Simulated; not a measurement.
A constructed model of the (0001) surface of hcp Zr (in the relaxation the top Zr plane sank by about 0.9 Å), a layer of Mn in place of the second plane (bottom of the slab: a bare face, its two planes held)

Calculation: PBE (plane waves to 420 eV, PAW).

Slab: 6 atoms, 12.5 Å thick at the start; k 13x13x1, smearing 0.1 eV, dipole-corrected; 2 atoms held, the rest relaxed; symmetry of the start imposed; spin-polarised, ending with about 1.3 μB a cell; orders that need a larger cell were not tried, no spin-orbit, no U. It is one candidate, not shown to be the stable structure of the face.

| Quantity | Value |
|---|---|
| work function of the top face | 3.83 eV |
| energy released by relaxation (from a start with the planes next to Mn already set closer than in bulk Zr) | 0.32 eV |
| magnetic moment of the cell | 1.30 μB |
| cost | about 8 core-minutes (a rough figure) |
